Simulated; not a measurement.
Band offsets of ZnSe less ZnS at a (001) junction, both in the zinc blende type on the lattice of ZnSe strained by +1 %, plain interfaces, from a 6/6 superlattice relaxed at PBE. Every level ran on that geometry; hybrids on coarser meshes.

Levels used, each named beside its values: PBE (plane waves to 420 eV, PAW); r2SCAN (plane waves to 500 eV, PAW); HSE06 (plane waves to 420 eV, PAW); HSE06 with spin-orbit coupling (plane waves to 420 eV, PAW). Geometries and values that name no level are of the first. Values not marked SOC have no spin–orbit coupling; PBE gaps are too small against experiment. Its k-point mesh 6×6×1, Fermi–Dirac width 0.01 eV. HSE06 ran on meshes of its own (5×5×4, 4×4×1, 4×4×3); its edges and gaps are taken over the mesh and over extra points off it, mostly where PBE has its edges.

| level | valence offset (eV) | conduction offset (eV) | alignment |
|---|---|---|---|
| PBE | +0.23 | -0.24 | type I |
| r2SCAN | +0.23 | -0.21 | type I |
| HSE06 edges, PBE line-up | ___ | ___ | ___ |
| HSE06 | ___ | ___ | type I |
| HSE06+SOC | ___ | ___ | ___ |

### Question
Fill in the missing entries.

### Answer

- HSE06 edges, PBE line-up, valence offset (eV): +0.31
- HSE06 edges, PBE line-up, conduction offset (eV): -0.24
- HSE06 edges, PBE line-up, alignment: type I
- HSE06, valence offset (eV): +0.33
- HSE06, conduction offset (eV): -0.21
- HSE06+SOC, valence offset (eV): +0.45
- HSE06+SOC, conduction offset (eV): -0.21
- HSE06+SOC, alignment: type I

Against the last row, PBE's valence offset differs by -0.22 eV and its conduction offset by -0.03 eV (PBE less that row).
